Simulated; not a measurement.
Checking a run of the unnamed code on VN (Fm-3m, 2 atoms in the cell). The aim is a self-consistent single point with DFT, PBE, plane waves, PAW files.

Cell that was meant: a = 2.9687 Å, b = 2.9687 Å, c = 2.9687 Å, α = 60.00°, β = 60.00°, γ = 60.00°.

Part of the input:

Unnamed-code input:
```yaml
    - { symbol: V, position: [0.000000, 0.000000, 0.000000] }
    - { symbol: N, position: [0.500000, 0.500000, 0.500000] }
kpoints:
  mp_grid: { grid: [3, 3, 3] }
hamiltonian:
  xc: pbe
  pseudopotentials: { paw: { folder: ./paw }, kind: paw }
scf:
  occupations: { method: fermi_dirac, width: 0.001 }
output:
  forces: true
  eigenvalues: true
```

The program printed (abridged):

```
WARN basis.ecutwfc = 420 eV, the default
WARN dft: RAYON_NUM_THREADS=1 ignored (pool sized by the plan → 1); use --threads N
   [... lines left out ...]
Symmetry: 48 space group operations
Space group: Fm-3m (ITA 225), of the structure as read, at distance tolerance 2.6e-5 Å
k-points: 4 of 27
Initial density: superposition of atomic densities (chi_scale 0.1, normalization cell, long waves kept (reshape's long-wave potential 0.00 eV rms))
Initial wavefunctions: pseudopotential atomic-orbital guess
Eigensolver: davidson
Functional: x = pbe(κ = 0.804, μ = 0.2195149727645171), c = pbe(β = 0.06672455060314922)
SCF iter   1: F=—  HF=-3298.143560 eV  |F-HF|=—  |Δ(HF+E_count)|=         —  Δρ=6.39e-2  dr2=8.97e-1  ethr=3.10e-3  ⟨swp⟩=4.2  Hψ=489  notcnv=0
all-band conjugate gradients solve this SCF's bands
automatic band count: the SCF goes on with 17 bands, as 13 were too few: the levels above may hold too much charge
preconditioner: auto → none
   [... lines left out ...]
SCF iter   5: F=—  HF=-3297.994933 eV  |F-HF|=—  |Δ(HF+E_count)|=   7.55e-6  Δρ=2.51e-4  dr2=7.60e-6  ethr=1.92e-7  ⟨swp⟩=2.0  Hψ=80  notcnv=0  defer=11
SCF iter   6: F=—  HF=-3297.994932 eV  |F-HF|=—  |Δ(HF+E_count)|=   1.12e-6  Δρ=6.54e-5  dr2=5.94e-7  ethr=4.22e-8  ⟨swp⟩=2.5  Hψ=93  notcnv=0  defer=11
SCF iter   7: F=-3297.994932 eV  HF=-3297.994932 eV  |F-HF|=6.21e-9  |Δ(HF+E_count)|=   1.25e-7  Δρ=7.87e-6  dr2=7.83e-9  ethr=5.56e-10  ⟨swp⟩=7.2  Hψ=307  notcnv=0
SCF 1 converged in 7 iterations: F = -3297.994932 eV  dr2 = 7.83e-9
Free energy (F): -3297.994932 eV
Internal energy: -3297.994265 eV  (E = F + TS)
E sigma→0 (E₀):  -3297.994599 eV
Entropy (-TS):   -0.000666 eV (-0.333 meV/atom)
Fermi energy:    17.304521 eV
--- Forces (eV/Å), atoms counted from 1 ---
  atom   1  V     -0.00000000     0.00000000    -0.00000000
  atom   2  N      0.00000000     0.00000000    -0.00000000
--- Stress (GPa, compression-positive) ---
      -11.838526       0.000000       0.000000
       -0.000000     -11.838526      -0.000000
       -0.000000      -0.000000     -11.838526
  P = ⅓ Tr σ = -11.8385 GPa (-118.385 kbar)
  The stress holds the Pulay correction. Without it, at fixed plane waves, as pw.x and ABINIT print it: P = -12.4215 GPa
```

### Question
Can these results be used? Check the input.

### Answer
The run is not sound. The fault is a very narrow smearing on a coarse mesh in a metal. With few k-points and almost sharp occupations, levels near the Fermi level switch between full and empty, and the Fermi surface is badly sampled. To fix it, use a denser mesh with a moderate width. The run converged in 7 iterations without an error; against the sound input the free energy goes up by 168 meV/atom and the pressure goes from -15.91 to -11.84 GPa.

The sound input it was made from differs as follows (other fixes are possible):
```diff
-  mp_grid: { grid: [3, 3, 3] }
+  mp_grid: { grid: [11, 11, 11] }
-  occupations: { method: fermi_dirac, width: 0.001 }
+  occupations: { method: fermi_dirac, width: 0.1 }
```

With that input, the run converged in 7 iterations: free energy E − TS (on the zero of these files) -3298.3304 eV; Fermi level (on the code's own zero) 17.30 eV; pressure -15.91 GPa (DFT, PBE, plane waves, PAW files).

On the sound input: the starting cell comes from a database of computed structures (which also holds hypothetical and non-ambient phases and stackings), without a prior relaxation at this level. Its lattice was rescaled by a random factor within 2.5 % of one. Spin polarisation is off, so a magnetic state, if there is one, cannot be reached. With a pressure of about -16 GPa the cell is away from its equilibrium volume at this level. The unnamed code's pressure includes its estimate of the finite-basis (Pulay) stress. Without the estimate this run gives -16.47 GPa.
